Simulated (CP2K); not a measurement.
**Several settings converged on a (001) slab of Sc (cut from a parent of space group no. 194; 2 atoms in the cell)**

```yaml
crystal:
  lattice:
    - [3.31993, 0.00000, 0.00000]
    - [-1.65996, 2.87514, 0.00000]
    - [0.00000, 0.00000, 16.64289]
  atoms:
    - { symbol: Sc, position: [0.66667, 0.33333, 0.57940] }
    - { symbol: Sc, position: [0.33333, 0.66667, 0.42060] }
```

Base method: PBE, GPW, DZVP-MOLOPT-PBE-GTH basis, GTH-PBE potentials (POTENTIAL_UZH) (CP2K).

Base settings: CUTOFF = 600 Ry; REL_CUTOFF = 50 Ry; SMEAR/METHOD = FERMI_DIRAC; ELECTRONIC_TEMPERATURE = 1160.45 K; KPOINTS/SCHEME = MONKHORST-PACK 5 5 1; XC_FUNCTIONAL = PBE; Sc/BASIS_SET = DZVP-MOLOPT-PBE-GTH-q11; Sc/POTENTIAL = GTH-PBE-q11; METHOD = GPW; EPS_DEFAULT = 1e-10.

Core times come from one kind of shared machine, to one figure; runs under 30 s give none.

**The vacuum**

The mesh stays at the base's, so the ladder's end is converged at best in this setting alone.

Only quantities that move along the ladder and can be compared are tabulated; forces are left out, as grid noise moves with the cell.

```csv
vacuum between outermost atoms (Å),free energy less the last step's (meV/atom),core time / last (rough)
3.0,-635.32,0.5
4.0,-320.84,0.4
5.0,-133.55,0.4
6.0,-47.90,0.4
7.0,-14.09,0.4
8.0,-4.59,0.4
10.0,-0.49,0.4
12.0,-0.04,0.4
14.0,0.00,0.5
17.0,-0.01,0.6
20.0,-0.02,0.7
25.0,0.01,0.9
30.0,0.00,1
```

Smallest vacuum between outermost atoms (Å) that holds the free energy within 1 meV/atom of the last step, with all finer ones: 10.0, at about 0.4 of the last step's time; the step before is off by 4.6 meV/atom.

**The k-point mesh**

Moved along: GAMMA_CENTERED.

Only quantities that move along the ladder and can be compared are tabulated.

| KPOINTS/SCHEME | free energy less the last step's (meV/atom) | largest difference of a force vector from the last step's (eV/Å) |
|---|---|---|
| MONKHORST-PACK 2 2 1 | -348.50 | 0.184 |
| MONKHORST-PACK 3 3 1 | 34.94 | 0.091 |
| MONKHORST-PACK 4 4 1 | 41.40 | 0.030 |
| MONKHORST-PACK 5 5 1 | -13.45 | 0.010 |
| MONKHORST-PACK 6 6 1 | 1.03 | 0.011 |
| MONKHORST-PACK 7 7 1 | 1.63 | 0.001 |
| MONKHORST-PACK 8 8 1 | 0.35 | 0.001 |
| MONKHORST-PACK 10 10 1 | 0.67 | 0.002 |
| MONKHORST-PACK 11 11 1 | 0.12 | 0.001 |
| MONKHORST-PACK 13 13 1 | -0.10 | 0.000 |
| MONKHORST-PACK 16 16 1 | -0.03 | 0.000 |
| MONKHORST-PACK 18 18 1 | 0.01 | 0.000 |
| MONKHORST-PACK 21 21 1 | 0.00 | 0.000 |
| MONKHORST-PACK 25 25 1 | 0.00 | 0.000 |
| MONKHORST-PACK 29 29 1 | 0.00 | 0.000 |

Coarsest KPOINTS/SCHEME that holds the forces within 0.02 eV/Å of the last step, with all finer ones: MONKHORST-PACK 5 5 1; the step before is off by 0.030 eV/Å.

Coarsest KPOINTS/SCHEME that holds the free energy within 0.5 meV/atom of the last step, with all finer ones: MONKHORST-PACK 11 11 1; the step before is off by 0.67 meV/atom.

**The cutoff of the density grid**

The mesh stays at the base's, so the ladder's end is converged at best in this setting alone.

Only quantities that move along the ladder and can be compared are tabulated.

```csv
CUTOFF,largest difference of a force vector from the last step's (eV/Å),core time / last (rough)
300 Ry,0.063,–
360 Ry,0.053,–
420 Ry,0.003,0.4
510 Ry,0.001,0.4
600 Ry,0.001,0.5
720 Ry,0.001,0.5
900 Ry,0.000,0.7
1200 Ry,0.000,1
```

Coarsest CUTOFF that holds the forces within 0.005 eV/Å of the last step, with all finer ones: 420 Ry, at about 0.4 of the last step's time; the step before is off by 0.053 eV/Å.

On the base run: the starting cell has typed, rounded lattice constants, without a prior relaxation at this level. The slab is cut from that crystal, and its faces are unrelaxed. Its lattice was rescaled by up to half a per cent. Values carry the incompleteness of an atom-centred basis. Without a gap this mesh is coarse (it stands for a supercell whose shortest in-plane vector is 17 Å).

Left out of this page: 1 run of the series outside the window shown, repeating another row's setting, or not comparable.
